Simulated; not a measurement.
O on the 1x1 (001) surface of tetragonal WSi2 (cut with top plane Si), one in a 1x1 cell, energies for each (10.4 Å²). Energies are against ½ O2(g), without zero-point or thermal terms; each row is named by its start. Symmetry held O laterally on its site while its height relaxed, so a site needn't be a true minimum.

All values below come from PBE (plane waves to 420 eV, PAW).

Question: Which site binds most strongly?
A) top Si
B) over W at depth 1.3 Å
C) bridge Si-Si (span 3.2 Å)

Answer: C, bridge Si-Si (span 3.2 Å). Adsorption energies: bridge Si-Si (span 3.2 Å) -2.47 eV; top Si -1.92 eV; over W at depth 1.3 Å -1.14 eV.
